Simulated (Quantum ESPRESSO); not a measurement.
A working Quantum ESPRESSO input for Y3Pb (I4/mmm, 4 atoms in the cell) (DFT, LDA (PZ), plane waves, GBRV 1.5 ultrasoft (LDA) pseudopotentials):

```fortran
&control
  calculation = 'scf',
  outdir = './out',
  pseudo_dir = './',
  tprnfor = .true.,
  tstress = .true.,
/
&system
  ibrav = 7,
  A = 4.7218600000,
  C = 10.7082800000,
  nat = 4,
  ntyp = 2,
  ecutwfc = 40,
  ecutrho = 320,
  occupations = 'smearing',
  smearing = 'fd',
  degauss = 0.0073499,
/
&electrons
  conv_thr = 1.0d-10,
/
ATOMIC_SPECIES
Y     88.9058  y_lda_v1.4.uspp.F.UPF
Pb   207.2000  pb_lda_v1.uspp.F.UPF
ATOMIC_POSITIONS angstrom
Y    -2.3609300000    0.0000000000    2.6770700000
Y     0.0000000000    2.3609300000    2.6770700000
Y     0.0000000000    0.0000000000    5.3541400000
Pb    0.0000000000    0.0000000000    0.0000000000
K_POINTS automatic
7 7 7  0 0 0
```

The run converged in 12 iterations: free energy E − TS -6021.6941 eV; Fermi level (on the code's own zero) 10.66 eV; pressure -4.60 GPa. Each of these slips is then made, one at a time:

(1) The line is moved from `&electrons` to `&system`:
```diff
+  conv_thr = 1.0d-10,
-  conv_thr = 1.0d-10,
```

(2)
```diff
-  conv_thr = 1.0d-10,
+  conv_thr = 1.0d-1,
```

Predict the outcome of each change.


(1) A keyword in the wrong namelist. The program stopped before any SCF iteration.
```
Error in routine  read_namelists (1):
bad line in namelist &system: "  conv_thr = 1.0d-10," (error could be in the previous line)
```

(2) A convergence threshold that is too loose. The run converged in 1 iterations without an error; against the sound input the free energy rises by 48.0 meV/atom and the pressure goes from -4.60 to -35.80 GPa.

The starting cell comes from a database of computed structures (which also holds hypothetical and non-ambient phases and stackings), without a prior relaxation at this level. In the base run, with a pressure of about -5 GPa the cell is away from its equilibrium volume at this level.

Left out of this page: 4 runs of the series outside the window shown, repeating another row's setting, or not comparable.
